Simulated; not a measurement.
# diamond: the defect C vacancy + C vacancy + W interstitial

Level of theory: PBE, PAW (plane waves to 420 eV). Cell: 64 sites, 2×2×2; final energies on a 2×2×2 shifted mesh. Sites at the start: the C site; C 1.55 Å away; midway between the emptied sites. Charged cells carry a point-charge image correction with potential alignment at far atoms. Dielectric constants: PBE linear response of the host. Host gap at this level: 4.13 eV. These values are not converged in cell size to better than tenths of an eV. Levels are measured in PBE's own, too narrow, gap. Spin–orbit coupling is left out, which matters for these heavy elements. Each state is the lowest found from its start.

Formation energies E_f are given with the Fermi level at the valence-band maximum. Chemical conditions: impurity bounded by its compound with the host (Δμ(C) = 0.14 eV, Δμ(W) = -0.43 eV, bounded by hexagonal WC; only phases computed here count, gases as isolated molecules at 0 K). Reference phases: C: graphite, W: bcc W.

```csv
charge,moment (μB),point group,largest move off a lattice site (Å),image correction with alignment (eV),"E_f, impurity bounded by its compound with the host (eV)",above the lowest spin state (eV)
+1*,quenched,Cs,0.20,–,–,0.00
+1*,quenched,Cs,0.20,–,–,0.00
0†,not spin-polarised,–,0.22,0.06,9.93,0.00
0†,0.0,–,0.22,0.06,9.93,0.00
−1†,1.0,–,0.24,-0.14,–,0.00
−1†,1.0,–,0.24,-0.14,–,0.00
−2†,not spin-polarised,–,0.25,0.52,–,0.00
−2†,0.0,–,0.25,0.52,–,0.00
```

* At this level the carrier isn't localised at the defect: at charge +1 holes occupy the valence band. Such a state is shallow or no state of the defect, and this cell gives it no level.

† Not settled in this cell, so no level is given: charge 0: a dipole correction that the other charges lack; charge −1: a large or scattered potential alignment; charge −2: a large or scattered potential alignment.

Point groups are those of the whole cell at tolerances of 0.03 and 0.1 Å ("near" where only the looser one holds); none is given for unsettled states.

Starting moments that weren't kept: charge +1 began with 1 μB and ended with 0.0; charge +1 began with 5 μB and ended with 0.0; charge 0 began with 4 μB and ended with 0.0; charge −1 began with 3 μB and ended with 1.0; charge −2 began with 2 μB and ended with 0.0.

Flagged in the runs: a strain field that reaches the edge of the cell.

All states together cost around 70 core-minutes (rough).
